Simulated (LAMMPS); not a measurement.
Consider a melt of Al (fcc) with 25 % of Al sites Co, 2048 atoms, cooled from 1600 K to 300 K at 1e+13 K/s, at zero pressure in molecular dynamics.

Method: classical MD, pair style eam/alloy, file CoAl.eam.alloy, run in LAMMPS.

| Item | Result |
|---|---|
| state found | glass |
| density | 3.84 g/cm³ (one sample) |
| volume per atom | 15.1 Å³ (one sample) |
| enthalpy per atom | -3.787 eV (one sample) |
| first peak of g(r), Al-Co | 2.51 Å, height 6.4 |
| coordination number of Al by Co | 2.94 (counted to 3.38 Å) |
| coordination number of Co by Al | 8.8 (counted to 3.38 Å) |
| first peak of g(r), Al-Al | 2.75 Å, height 4.1 |
| coordination number of Al by Al | 9.8 (counted to 3.62 Å) |
| first peak of g(r), Co-Co | 2.54 Å, height 5.0 |
| coordination number of Co by Co | 2.73 (counted to 3.46 Å) |
| most common Al-Al-Co angle | in the 3° bin centred on 55.5° (mean of all 95°) |
| most common Al-Al-Al angle | in the 3° bin centred on 58.5° (mean of all 97°) |
| most common Co-Al-Co angle | in the 3° bin centred on 61.5° (mean of all 94°) |
| mean frequency of the velocity spectrum | 6.2 THz |
| cost | about 6 core-minutes (a rough figure) |

Potential: file CoAl.eam.alloy of the LAMMPS distribution; its header cites Vailhe and Farkas, J Mater Res, 12, 2559 (1997). It was made for the ordered compound CoAl (B2), so an Al-rich melt and glass lie outside its intended use, and the neighbour counts here are the model's, not established values for the real alloy.

| q (1/Å) | number structure factor |
|---|---|
| 0.6800 | 0.088 |
| 0.8800 | 0.095 |
| 1.080 | 0.084 |
| 1.280 | 0.080 |
| 1.480 | 0.059 |
| 1.680 | 0.045 |
| 1.880 | 0.095 |
| 2.080 | 0.184 |
| 2.280 | 0.362 |
| 2.480 | 0.874 |
| 2.680 | 1.72 |
| 2.880 | 2.34 |
| 3.080 | 2.18 |
| 3.280 | 1.46 |
| 3.480 | 0.806 |
| 3.680 | 0.524 |
| 3.880 | 0.467 |
| 4.080 | 0.488 |
| 4.280 | 0.593 |
| 4.480 | 0.788 |
| 4.680 | 1.03 |
| 4.880 | 1.23 |
| 5.080 | 1.32 |
| 5.280 | 1.28 |
| 5.480 | 1.20 |
| 5.680 | 1.13 |
| 5.880 | 1.05 |
| 6.080 | 0.937 |
| 6.280 | 0.835 |
| 6.480 | 0.786 |
| 6.680 | 0.805 |
| 6.880 | 0.879 |
| 7.080 | 0.979 |
| 7.280 | 1.07 |
| 7.480 | 1.13 |
| 7.680 | 1.14 |
| 7.880 | 1.11 |
| 8.080 | 1.05 |
| 8.280 | 0.999 |
| 8.480 | 0.962 |
| 8.680 | 0.944 |
| 8.880 | 0.940 |
| 9.080 | 0.943 |
| 9.280 | 0.955 |
| 9.480 | 0.976 |
| 9.680 | 1.00 |
| 9.880 | 1.03 |
| 10.08 | 1.04 |
| 10.28 | 1.04 |
| 10.48 | 1.03 |
| 10.68 | 1.01 |
| 10.88 | 0.997 |
| 11.08 | 0.986 |
| 11.28 | 0.980 |
| 11.48 | 0.980 |
| 11.68 | 0.983 |
| 11.88 | 0.988 |
